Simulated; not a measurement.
The parent structure is MoSi$_{2}$ (space group I4/mmm, No. 139; a = 3.2168 Å, c = 7.8746 Å; relaxed with 0.1 eV smearing). Axes: x, y, z lie along a, b, c of the conventional cell.

Structures relaxed with the program, PBE, PAW, cutoff 420 eV, no spin-orbit coupling.

Base:

Simulated powder pattern, Cu Kα1, λ = 1.54056 Å (kinematic, ideal powder, no thermal factors, no anomalous dispersion; the 14 strongest lines at most, above 2 %, up to 2θ = 90°):

```json
[
 {"2θ (°)": "22.56", "I/Imax (%)": "32", "hkl": "(002)"},
 {"2θ (°)": "29.98", "I/Imax (%)": "60", "hkl": "(101)"},
 {"2θ (°)": "39.59", "I/Imax (%)": "71", "hkl": "(110)"},
 {"2θ (°)": "44.51", "I/Imax (%)": "100", "hkl": "(103)"},
 {"2θ (°)": "46.05", "I/Imax (%)": "19", "hkl": "(112)"},
 {"2θ (°)": "57.23", "I/Imax (%)": "23", "hkl": "(200)"},
 {"2θ (°)": "62.31", "I/Imax (%)": "7.4", "hkl": "(202)"},
 {"2θ (°)": "62.33", "I/Imax (%)": "6.7", "hkl": "(114)"},
 {"2θ (°)": "65.95", "I/Imax (%)": "12", "hkl": "(211)"},
 {"2θ (°)": "65.99", "I/Imax (%)": "6.5", "hkl": "(105)"},
 {"2θ (°)": "71.88", "I/Imax (%)": "5.8", "hkl": "(006)"},
 {"2θ (°)": "75.26", "I/Imax (%)": "41", "hkl": "(213)"},
 {"2θ (°)": "85.26", "I/Imax (%)": "7.6", "hkl": "(220)"},
 {"2θ (°)": "85.31", "I/Imax (%)": "15", "hkl": "(116)"}
]
```

Perturbation: uniaxial strain ε_xx = +2.00 %, all other strain components held at zero, atoms relaxed at fixed cell.

After the change:

Simulated powder pattern, Cu Kα1, λ = 1.54056 Å (kinematic, ideal powder, no thermal factors, no anomalous dispersion; the 14 strongest lines at most, above 2 %, up to 2θ = 90°):

| 2θ (°) | I/Imax (%) | hkl |
|---|---|---|
| 22.56 | 44 | (002) |
| 29.47 | 43 | (101) |
| 29.98 | 41 | (011) |
| 39.19 | 100 | (110) |
| 44.15 | 70 | (103) |
| 44.51 | 69 | (013) |
| 45.69 | 27 | (112) |
| 56.01 | 17 | (200) |
| 57.23 | 16 | (020) |
| 62.04 | 9.3 | (114) |
| 74.21 | 29 | (213) |
| 75.00 | 28 | (123) |
| 84.24 | 11 | (220) |
| 85.06 | 21 | (116) |

The indices refer to the base's conventional cell; one index is shown for lines that coincide. The space group is now Immm (No. 71).

Whether these cells are dynamically stable was not tested. All final runs are without spin polarisation.
